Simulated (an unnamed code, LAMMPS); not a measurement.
## Pair distribution: Amorphous Si, 512 atoms, melt quenched at 1 K/ps, density 0.99 of the crystal's

Cell 21.95 × 21.95 × 21.95 Å, Si512, 512 atoms. Prepared with LAMMPS with Stillinger-Weber potential (Si.sw): melt at 3000 K, cooled from 1800 to 500 K at 1 K/ps at fixed volume, minimised. 

The atoms have since moved away from the Stillinger-Weber minimum. PBE (PAW; the unnamed code support functions at accuracy medium on the grid of 420 eV) was run on this structure as a single point, without relaxing it.

PBE finds force components up to 0.435 eV/Å, so the structure is not a PBE minimum.

(r (Å), g(r)): (1.850, 0.000); (1.950, 0.000); (2.050, 0.000); (2.150, 0.000); (2.250, 0.101); (2.350, 6.57); (2.450, 4.10); (2.550, 0.563); (2.650, 0.155); (2.750, 0.051); (2.850, 0.063); (2.950, 0.044); (3.050, 0.097); (3.150, 0.181); (3.250, 0.237); (3.350, 0.361); (3.450, 0.664); (3.550, 1.11); (3.650, 1.57); (3.750, 2.11); (3.850, 2.24); (3.950, 2.07); (4.050, 1.79); (4.150, 1.31); (4.250, 0.996); (4.350, 1.04); (4.450, 0.834); (4.550, 0.832); (4.650, 0.823); (4.750, 0.783); (4.850, 0.699); (4.950, 0.807); (5.050, 0.738); (5.150, 0.668); (5.250, 0.711); (5.350, 0.830); (5.450, 0.887); (5.550, 1.03); (5.650, 1.12); (5.750, 1.29); (5.850, 1.19); (5.950, 1.14); (6.050, 1.09); (6.150, 0.992); (6.250, 0.904); (6.350, 0.916); (6.450, 0.883); (6.550, 0.852); (6.650, 0.979); (6.750, 1.02); (6.850, 0.980); (6.950, 0.980)

### Question
What do the first shell and the bonding look like?

### Answer

coordination (neighbours within 2.826 Å): 1.0 % 3-fold, 92.2 % 4-fold, 6.8 % 5-fold
Si-Si bonds, mean ± spread: 2.406 ± 0.070 Å
bond angles, mean ± spread: 108.4° ± 13.9°
